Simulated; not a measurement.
Starting geometry of a relaxation of a model of amorphous Si$_{24}$O$_{51}$W, as a machine-learned potential (CHGNet) left it. It is a model cell: composition and starting density were chosen by hand, and all elements were melted together.

```yaml
crystal:
  lattice:
    - [10.45806, 0.00000, 0.00000]
    - [0.00000, 10.45806, 0.00000]
    - [0.00000, 0.00000, 10.45806]
  atoms:
    - { symbol: Si, position: [0.89967, 0.76985, 0.74935] }
    - { symbol: Si, position: [0.14413, 0.37347, 0.70632] }
    - { symbol: Si, position: [0.79616, 0.53908, 0.57514] }
    - { symbol: Si, position: [0.27432, 0.96648, 0.95981] }
    - { symbol: Si, position: [0.74471, 0.12971, 0.43467] }
    - { symbol: Si, position: [0.59662, 0.25935, 0.22266] }
    - { symbol: Si, position: [0.50777, 0.03599, 0.81502] }
    - { symbol: Si, position: [0.39423, 0.30801, 0.82057] }
    - { symbol: Si, position: [0.05830, 0.51426, 0.46390] }
    - { symbol: Si, position: [0.75240, 0.03154, 0.70107] }
    - { symbol: Si, position: [0.20977, 0.67959, 0.05022] }
    - { symbol: Si, position: [0.18971, 0.95235, 0.38852] }
    - { symbol: Si, position: [0.54781, 0.63190, 0.43455] }
    - { symbol: Si, position: [0.45291, 0.58313, 0.90742] }
    - { symbol: Si, position: [0.08340, 0.31402, 0.23875] }
    - { symbol: Si, position: [0.30944, 0.14823, 0.19922] }
    - { symbol: Si, position: [0.64082, 0.56767, 0.15722] }
    - { symbol: Si, position: [0.17810, 0.88240, 0.68483] }
    - { symbol: Si, position: [0.90233, 0.63060, 0.00742] }
    - { symbol: Si, position: [0.27419, 0.67167, 0.34179] }
    - { symbol: Si, position: [0.45508, 0.78217, 0.67559] }
    - { symbol: Si, position: [0.93918, 0.04242, 0.24079] }
    - { symbol: Si, position: [0.89132, 0.26909, 0.63493] }
    - { symbol: Si, position: [0.00371, 0.38274, 0.96619] }
    - { symbol: O, position: [0.54617, 0.59716, 0.03447] }
    - { symbol: O, position: [0.99285, 0.18961, 0.24958] }
    - { symbol: O, position: [0.66868, 0.03197, 0.84310] }
    - { symbol: O, position: [0.49899, 0.93101, 0.70105] }
    - { symbol: O, position: [0.04442, 0.26320, 0.65654] }
    - { symbol: O, position: [0.05114, 0.79368, 0.71504] }
    - { symbol: O, position: [0.24910, 0.06834, 0.07612] }
    - { symbol: O, position: [0.26694, 0.64186, 0.18957] }
    - { symbol: O, position: [0.27821, 0.82553, 0.36377] }
    - { symbol: O, position: [0.60716, 0.65071, 0.28860] }
    - { symbol: O, position: [0.61979, 0.41355, 0.19503] }
    - { symbol: O, position: [0.83872, 0.15754, 0.73546] }
    - { symbol: O, position: [0.11062, 0.40388, 0.85567] }
    - { symbol: O, position: [0.47890, 0.18149, 0.77096] }
    - { symbol: O, position: [0.47318, 0.44428, 0.83689] }
    - { symbol: O, position: [0.88996, 0.01823, 0.09492] }
    - { symbol: O, position: [0.30132, 0.60207, 0.94774] }
    - { symbol: O, position: [0.43048, 0.98091, 0.93702] }
    - { symbol: O, position: [0.49270, 0.69079, 0.79785] }
    - { symbol: O, position: [0.78738, 0.61670, 0.11650] }
    - { symbol: O, position: [0.39647, 0.59367, 0.40529] }
    - { symbol: O, position: [0.83011, 0.90165, 0.70553] }
    - { symbol: O, position: [0.29871, 0.78378, 0.66512] }
    - { symbol: O, position: [0.05416, 0.95281, 0.30670] }
    - { symbol: O, position: [0.07282, 0.39104, 0.37221] }
    - { symbol: O, position: [0.87410, 0.74301, 0.90145] }
    - { symbol: O, position: [0.68532, 0.05512, 0.56258] }
    - { symbol: O, position: [0.89634, 0.49142, 0.93581] }
    - { symbol: O, position: [0.65266, 0.53889, 0.51003] }
    - { symbol: O, position: [0.33326, 0.27493, 0.95701] }
    - { symbol: O, position: [0.23258, 0.28086, 0.21776] }
    - { symbol: O, position: [0.85513, 0.22412, 0.49177] }
    - { symbol: O, position: [0.52914, 0.74759, 0.54117] }
    - { symbol: O, position: [0.82509, 0.65821, 0.67093] }
    - { symbol: O, position: [0.90605, 0.54953, 0.46478] }
    - { symbol: O, position: [0.16227, 0.95988, 0.54662] }
    - { symbol: O, position: [0.29210, 0.32881, 0.70093] }
    - { symbol: O, position: [0.69466, 0.27985, 0.91438] }
    - { symbol: O, position: [0.63308, 0.21798, 0.37046] }
    - { symbol: O, position: [0.13910, 0.63134, 0.40586] }
    - { symbol: O, position: [0.81521, 0.02889, 0.34016] }
    - { symbol: O, position: [0.20688, 0.97469, 0.81396] }
    - { symbol: O, position: [0.94823, 0.23609, 0.95967] }
    - { symbol: O, position: [0.70198, 0.17817, 0.13976] }
    - { symbol: O, position: [0.45934, 0.19250, 0.19085] }
    - { symbol: O, position: [0.82035, 0.40655, 0.65766] }
    - { symbol: O, position: [0.04552, 0.40170, 0.11497] }
    - { symbol: O, position: [0.23190, 0.83012, 0.01850] }
    - { symbol: O, position: [0.05301, 0.65544, 0.05115] }
    - { symbol: O, position: [0.11523, 0.49214, 0.60860] }
    - { symbol: O, position: [0.28127, 0.06649, 0.33169] }
    - { symbol: W, position: [0.78591, 0.15634, 0.97977] }
```

Level of theory: PBE, scalar-relativistic without spin-orbit coupling (plane waves to 420 eV, PAW). Sampling: the zone centre alone; Fermi-Dirac width 0.02 eV; no spin polarisation. The cell may change its volume and shape.

Bonds are counted up to Si-Si 2.60 Å, Si-O 1.94 Å, Si-W 2.74 Å, O-O 1.58 Å, O-W 2.51 Å, W-W 3.04 Å. Two cations that share two anions don't count as bonded, nor two that share one unless they lie closer than Si-Si 2.38 Å, Si-W 2.66 Å, W-W 2.95 Å.

Problem. What does the relaxation do?

Solution. The energy falls by 32 meV/atom in 17 steps, and the largest force component goes from 2.57 to 0.022 eV/Å. Self-consistency was reached. The volume changes by -5.3 %, to 1083.1 Å³ (the energy change holds a step of up to some meV/atom where a fresh plane-wave basis is taken at the new cell). Stress components of up to 0.0 GPa stay. Mean coordination at one set of cut-offs (metal atoms count anions alone where O, N, F or Cl are present): Si 4.00 to 4.04, O 1.98 to 2.02, W 5.00 to 6.00. A later run seeded with moments lost them.

Problem. Which 12 atoms move most, and how (Å, apart from the cell's own change and a common shift)?

Solution. 
| atom | dx | dy | dz |
|---|---|---|---|
| O54 | 0.41 | -0.20 | 0.44 |
| Si16 | 0.06 | 0.28 | -0.49 |
| O71 | -0.41 | 0.10 | 0.33 |
| O63 | 0.43 | 0.27 | -0.03 |
| O56 | 0.37 | -0.32 | 0.13 |
| O29 | 0.08 | -0.05 | 0.44 |
| O75 | -0.01 | 0.03 | -0.43 |
| O31 | -0.25 | 0.11 | -0.31 |
| O46 | -0.24 | -0.21 | -0.25 |
| O37 | 0.00 | 0.13 | 0.37 |
| O61 | -0.01 | 0.06 | 0.39 |
| O36 | 0.12 | -0.31 | 0.20 |
